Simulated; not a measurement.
Input and output of a self-consistent single point for Fe2Si (P3m1, 6 atoms in the cell) (unnamed code).

Method of the run: PBEsol, default PAW files made with PBE (plane waves; the unnamed code).

```
Fe2Si
1.0
    3.91164     0.00000     0.00000
   -1.95582     3.38758     0.00000
    0.00000     0.00000     4.83189
Fe Si
4 2
Direct
  0.33333   0.66667   0.68942
  0.66667   0.33333   0.32093
  0.00000   0.00000   0.50000
  0.00000   0.00000   0.00000
  0.66667   0.33333   0.81882
  0.33333   0.66667   0.18118
```
Moments meant for the start (each program seeds them in its own way; μB, in the order of the atoms Fe Fe Fe Fe Si Si): 4.0 4.0 4.0 4.0 0.0 0.0.

Reference input (self-consistent single point, DFT, PBEsol, plane waves, default PAW files made with PBE): basis.ecutwfc = 420 eV; kpoints.mp_grid.grid = 7 7 5; hamiltonian.xc = pbesol; hamiltonian.pseudopotentials = {kind: paw} (the program's default PAW files); magnetization.spin_polarized = true; scf.occupations.method = fermi_dirac; scf.occupations.width = 0.1 eV. This run's input differs from it in these lines:

Unnamed-code input:
```diff
@@ -15,3 +15,3 @@
 kpoints:
-  mp_grid: { grid: [7, 7, 5] }
+  mp_grid: { grid: [12, 12, 8] }
 hamiltonian:
@@ -22,3 +22,3 @@
 scf:
-  occupations: { method: fermi_dirac, width: 0.1 }
+  occupations: { method: fermi_dirac, width: 0.01 }
 output:
```

Log, with long lists cut:

```
SCF iter   1: F=—  HF=-19044.096498 eV  |F-HF|=—  |Δ(HF+E_count)|=         —  Δρ=3.01e-1 (↑3.01e-1 ↓1.79e-1)  dr2=8.62e0  dr2_m=3.30e1  M=5.414 μB ∫|m|=5.995 μB  β_m=0.30  ethr=3.10e-3  ⟨swp⟩=6.4  Hψ=52274  notcnv=0  defer=1
Mixer restart at iter 1: flushing history
all-band conjugate gradients solve this SCF's bands
preconditioner: auto → Kerker (q_TF=auto, 2.782 Å⁻¹)
   [... lines left out ...]
SCF iter  16: F=—  HF=-19041.196244 eV  |F-HF|=—  |Δ(HF+E_count)|=   6.20e-9  Δρ=6.75e-6 (↑6.50e-6 ↓6.75e-6)  dr2=1.13e-7  dr2_m=1.36e-10  M=3.998 μB ∫|m|=4.391 μB  β_m=0.80  ethr=6.66e-11  ⟨swp⟩=2.2  Hψ=21327  notcnv=0  defer=1719
SCF iter  17: F=-19041.196244 eV  HF=-19041.196244 eV  |F-HF|=4.38e-8  |Δ(HF+E_count)|=   3.52e-9  Δρ=4.07e-6 (↑3.80e-6 ↓4.07e-6)  dr2=4.47e-8  dr2_m=1.36e-10  M=3.998 μB ∫|m|=4.391 μB  ethr=6.66e-11  ⟨swp⟩=7.9  Hψ=55621  notcnv=0
SCF 1 converged in 17 iterations: F = -19041.196244 eV  dr2 = 4.47e-8
Magnetization: 3.9982 μB (37.9991 up, 34.0009 down)
Absolute magnetization: 4.3939 μB (∫|ρ↑−ρ↓|, with the PAW one-centre terms)
Spin contamination: 0.1185 ħ² per cell (⟨S²⟩ above its minimum at these occupations)
Per-site moments (μB) at R_I (Å): [(0.6763780597825304, 0.9666287678987953), (0.7515833306043173, 0.9723352259608763), (2.5439917939530625, 0.9965777250000001), (0.12284972505093443, 0.9965777250000001), (-0.024131797002629223, 0.9666287678987953), [...]
Free energy (F): -19041.196244 eV
Internal energy: -19041.195366 eV  (E = F + TS)
E sigma→0 (E₀):  -19041.195805 eV
Entropy (-TS):   -0.000878 eV (-0.146 meV/atom)
Fermi energy:    18.349656 eV
--- Forces (eV/Å), atoms counted from 1 ---
  atom   1  Fe     0.00000000    -0.00000000    -0.67456491
   [... lines left out ...]
  atom   6  Si     0.00000000     0.00000000     0.20433838
--- Stress (GPa, compression-positive) ---
       -5.748323       0.000000       0.000000
        0.000000      -5.748323      -0.000000
       -0.000000      -0.000000      -7.002968
  P = ⅓ Tr σ = -6.1665 GPa (-61.665 kbar)
  The stress holds the Pulay correction. Without it, at fixed plane waves, as pw.x and ABINIT print it: P = -6.2559 GPa
```

The run converged in 17 iterations. Against the reference run the free energy goes up by 10.2 meV/atom, the pressure goes from -5.84 to -6.17 GPa, the largest force moves little (0.674 to 0.675 eV/Å) and the size of the net moment goes from 0.70 to 0.67 μB/atom.

The starting cell comes from a database of computed structures (which also holds hypothetical and non-ambient phases and stackings), without a prior relaxation at this level. Its lattice was rescaled by up to half a per cent. One atom was moved a little off its site on purpose. The magnetic order is the one reached from the typed start; others were not searched systematically. With a pressure of about -6 GPa the cell is away from its equilibrium volume at this level. The unnamed code's pressure includes its estimate of the finite-basis (Pulay) stress.

Cost on one core of a shared machine: roughly 90 s.
